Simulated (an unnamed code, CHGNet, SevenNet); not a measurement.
How the c axis length of BaO2 (I4/mmm, No. 139) moves with the method

No measured value is used here.

```tsv
level (code)	value (Å)
CHGNet 0.3.0	6.965
SevenNet-0	6.970
SevenNet-l3i5	6.976
LDA (unnamed code)	?
PBE (unnamed code)	6.924
PBEsol (unnamed code)	?
PBE-D3(BJ) (unnamed code)	6.848
PBE-D4 (unnamed code)	6.851
HSE06 (unnamed code)	?
```

Question: Some entries are withheld; supply them.

Answer: 
- LDA (unnamed code), value (Å): 6.641
- PBEsol (unnamed code), value (Å): 6.754
- HSE06 (unnamed code), value (Å): 6.861

K meshes differ between the levels. The unnamed code's density-functional and Hartree–Fock values are scalar-relativistic unless marked +SOC, with PAW data made under PBE.

Machine-learned potentials (CHGNet 0.3.0, SevenNet-0, SevenNet-l3i5) are trained on DFT data: a solid inside that data is no test of them.
